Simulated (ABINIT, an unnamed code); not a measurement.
An unnamed-code input for a self-consistent single point of TlRh₃ (P6_3/mmc, 8 atoms in the cell) (DFT, PBEsol, plane waves, PAW files made with PBE):

Unnamed-code input:
```yaml
crystal:
  lattice:
    - [5.711970, 0.000000, 0.000000]
    - [-2.855985, 4.946711, 0.000000]
    - [0.000000, 0.000000, 4.571290]
  atoms:
    - { symbol: Tl, position_ang: [2.855988, 1.648902, 1.142823] }
    - { symbol: Tl, position_ang: [-0.000003, 3.297809, 3.428468] }
    - { symbol: Rh, position_ang: [1.374900, 0.793799, 3.428468] }
    - { symbol: Rh, position_ang: [1.481085, 4.152912, 1.142823] }
    - { symbol: Rh, position_ang: [-0.000000, 1.587597, 1.142823] }
    - { symbol: Rh, position_ang: [2.855985, 3.359114, 3.428468] }
    - { symbol: Rh, position_ang: [4.337070, 0.793799, 3.428468] }
    - { symbol: Rh, position_ang: [-1.481085, 4.152912, 1.142823] }
kpoints:
  mp_grid: { grid: [5, 5, 5] }
hamiltonian:
  xc: pbesol
  pseudopotentials: { paw: { folder: ./paw }, kind: paw }
scf:
  occupations: { method: fermi_dirac, width: 0.1 }
output:
  forces: true
  eigenvalues: true
  stress: true
```

### Question
Translate this input to ABINIT.

### Answer
One input that does it (others would too):

```
# TlRh3, JTH v2.0 PBE PAW
pp_dirpath "./"
pseudos "Tl.GGA_PBE-JTH.xml, Rh.GGA_PBE-JTH.xml"
acell 10.7940587950 10.7940587950 8.6384861362
rprim
         1.0000000000    0.0000000029    0.0000000000
        -0.5000000026    0.8660254023    0.0000000000
         0.0000000000    0.0000000000    1.0000000000
natom 8
ntypat 2
znucl 81 45
typat 1 1 2 2 2 2 2 2
xcart
         5.3970293883    3.1159763914    2.1596215341
        -0.0000000184    6.2319527509    6.4788646022
         2.5981839178    1.5000621946    6.4788646022
         2.7988454521    7.8478669477    2.1596215341
        -0.0000000088    3.0001243738    2.1596215341
         5.3970293788    6.3478047685    6.4788646022
         8.1958748683    1.5000622111    6.4788646022
        -2.7988454984    7.8478669312    2.1596215341
ecut 571 eV
pawecutdg 1143 eV
pawxcdev 0
ixc -116133
occopt 3
tsmear 0.00367493
nband 79
kptopt 1
ngkpt 5 5 5
nshiftk 1
shiftk 0 0 0
nstep 50
tolvrs 1.0e-10
prtwf 0
prtden 0
enunit 1
```

Basis, cutoffs, solver keys and any potentials are the target program's own. This input uses DFT, PBEsol, plane waves, PAW (JTH v2.0 PBE PAW, files made for PBE).

The starting cell comes from a database of computed structures (which also holds hypothetical and non-ambient phases and stackings), without a prior relaxation at this level.
